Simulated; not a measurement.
# BN, response to strain

The reference is BN (space group P6_3/mmc, No. 194; a = 2.500 Å, c = 6.412 Å; layered, stacked along the Cartesian z axis). Axes: x lies along a and z along c of the hexagonal cell.

Strains are applied to the cell and any free atomic positions relax; under biaxial strain the out-of-plane vector relaxes too.

Level of theory: PBEsol-D3(BJ) (PAW, spin-orbit coupling left out).

Notes on the quantities. pressure: mean of the normal stresses, compression positive.

```tsv
change	band gap	smallest direct gap	pressure
base	4.08 eV	4.49 eV	0.00 GPa
biaxial strain +0.60 %, plane normal [001], relaxed out of plane	4.05 eV	4.44 eV	-4.38 GPa
biaxial strain +1.20 %, plane normal [001], relaxed out of plane	4.02 eV	4.39 eV	-8.52 GPa
biaxial strain +1.80 %, plane normal [001], relaxed out of plane	3.99 eV	4.35 eV	-12.42 GPa
biaxial strain +2.40 %, plane normal [001], relaxed out of plane	3.96 eV	4.30 eV	-16.10 GPa
biaxial strain +3.00 %, plane normal [001], relaxed out of plane	[?]	[?]	[?]
```

### Question
What belongs in the blanks?

### Answer

- biaxial strain +3.00 %, plane normal [001], relaxed out of plane, band gap: 3.93 eV
- biaxial strain +3.00 %, plane normal [001], relaxed out of plane, smallest direct gap: 4.25 eV
- biaxial strain +3.00 %, plane normal [001], relaxed out of plane, pressure: -19.57 GPa

No phonon test of stability was made.
